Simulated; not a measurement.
Troubleshooting the program: a failed run on TiTe₂ (I4_1/amd, 6 atoms in the cell). The aim is a self-consistent single point with DFT, PBE, plane waves, default PAW files.

Cell that was meant: a = 7.5181 Å, b = 7.5181 Å, c = 7.5181 Å, α = 139.43°, β = 139.43°, γ = 58.73°.

Part of the input:

Input:
```yaml
    - { symbol: Te, position: [0.458100, 0.958100, 0.500000] }
    - { symbol: Te, position: [0.708100, 0.708100, 0.000000] }
basis:
  ecutwfc: 40
kpoints:
  mp_grid: { grid: [6, 6, 6], shift: [0.5, 0.5, 0.5] }
hamiltonian:
```

Output (repeated stretches shortened):

```
SCF iter   1: F=—  HF=-30764.141845 eV  |F-HF|=—  |Δ(HF+E_count)|=         —  Δρ=1.29e0  dr2=3.04e3  ethr=1.77e-3  ⟨swp⟩=1.0  Hψ=2862  notcnv=0
all-band conjugate gradients solve this SCF's bands
preconditioner: auto → LDOS
SCF iter   2: F=—  HF=-28594.501939 eV  |F-HF|=—  |Δ(HF+E_count)|=    2.17e3  S|Δr|=    0.00e0  Δρ=1.07e-1  dr2=3.70e1  ethr=1.77e-3  ⟨swp⟩=7.3  Hψ=9342  notcnv=0  defer=42
   [... lines left out ...]
SCF iter   6: F=—  HF=-28571.650260 eV  |F-HF|=—  |Δ(HF+E_count)|=   3.83e-5  S|Δr|=    0.00e0  Δρ=6.51e-5  dr2=1.48e-5  ethr=5.80e-7  ⟨swp⟩=2.2  Hψ=2183  notcnv=0  defer=45
SCF iter   7: F=—  HF=-28571.520154 eV  |F-HF|=—  |Δ(HF+E_count)|=   1.30e-1  S|Δr|=    0.00e0  Δρ=3.64e-5  dr2=2.73e-6  ethr=1.69e-8  ⟨swp⟩=3.1  Hψ=3251  notcnv=0  defer=45
SCF iter   8: F=-28571.520154 eV  HF=-28571.520154 eV  |F-HF|=2.98e-8  |Δ(HF+E_count)|=   3.38e-7  S|Δr|=    0.00e0  Δρ=4.77e-6  dr2=7.62e-8  ethr=1.14e-10  ⟨swp⟩=14.3  Hψ=8115  notcnv=0
Error: refused after 8 iterations: one_centre_occupation = 2.03e0 (threshold 2.00e0); read on the Te atom at site 5 (counted from 0), in its partial waves of l = 0. The loop had accepted its state. The figure is how many electrons the atom's PAW partial-wave expansion lays in one spin orbital inside its sphere. Of a state that the partial waves describe, at an atom whose sphere does not reach far into another's, it is at most what a level can hold: about one, and more with the corrected tetrahedra; the threshold leaves room over one. Most likely the run has filled a ghost state, a level that the dataset's projectors bind and the atom lacks (a dataset that is sound under one [...]
```

Q: What caused this, and what should be changed?

A: The fault is this: a cutoff meant in Ry typed as a bare number, read as eV. A bare number is read in the key's own unit, and eV, Ry (13.6 eV) and Ha (27.2 eV) lie far apart, so the setting ends up far from the one that was meant. To fix it, convert the value to the unit that the key expects. The run ended without a result after 8 iterations.

The sound input it was made from differs as follows (other fixes are possible):
```diff
-  ecutwfc: 40
+  ecutwfc: 30.9 Ry
```

With that input, the run converged in 8 iterations: free energy E − TS (on the zero of these files) -32921.5491 eV; Fermi level (on the code's own zero) 8.81 eV; pressure 6.04 GPa; largest force (vector length) 0.251 eV/Å (DFT, PBE, plane waves, default PAW files).

On the sound input: the starting cell was generated: these elements placed on a structure prototype, without a prior relaxation; it need not be a known phase or ordering of this composition. Its lattice was rescaled by a random factor within 2.5 % of one. Spin-orbit coupling is off. Spin polarisation is off, so a magnetic state, if there is one, cannot be reached. With a pressure of about 6 GPa the cell is away from its equilibrium volume at this level. The program's pressure includes its estimate of the finite-basis (Pulay) stress.
